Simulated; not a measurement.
This concerns the surface energy of the Pt(100) slab, the mean of its two faces. Reaction: 9 Pt (fcc) → cell A.

Cell A: a slab of Pt (fcc, Fm-3m) cut along (100), 9 atoms, square cell of 2.81 Å (7.9 Å²), symmetry P4/mmm within 0.02 Å, 15.8 Å thick under 16 Å of vacuum, in-plane vectors held at the crystal's; planes from bottom to top: Pt × 9; all atoms within 0.5 Å of the crystal's sites, in a cell too small to show a reconstruction; spin state with PBE: run without spin, k-point mesh 17×17×1.
```
CELL_PARAMETERS angstrom
      2.80850     0.00000     0.00000
      0.00000     2.80850     0.00000
      0.00000     0.00000    31.88730
ATOMIC_POSITIONS crystal
  Pt 0.00000 0.00000 0.25272
  Pt 0.50000 0.50000 0.31335
  Pt 0.00000 0.00000 0.37528
  Pt 0.50000 0.50000 0.43758
  Pt 0.00000 0.00000 0.50000
  Pt 0.50000 0.50000 0.56242
  Pt 0.00000 0.00000 0.62472
  Pt 0.50000 0.50000 0.68665
  Pt 0.00000 0.00000 0.74728
```

Reference: Pt (fcc, Fm-3m), 1 atom in the cell, the relaxed perfect crystal repeated, atoms not moved again, k-point mesh 17×17×23 on the run's own vectors.

Plane-wave PAW calculations with the program, its PAW set soft_1, cutoff 500 eV. The structures are at rest with PBE, within the held lattices; other levels are single points on them. Neutral cells; Fermi-Dirac smearing of at most 0.10 eV in the solids, energies taken to zero width. The lattices are those relaxed with PBE, so at other levels the solids can be strained. A dispersion term (D3(BJ), or D4 for r2SCAN) was computed beside these levels and is taken off wherever the name lacks it. Static lattices, no vibrational contributions. No structure search was made; lower ones may exist. Spin-orbit coupling is left out. No correction for cell size.

### Question
Predict the value from r2SCAN.

### Answer
2.10 J/m², for 9 Pt (fcc) → cell A.
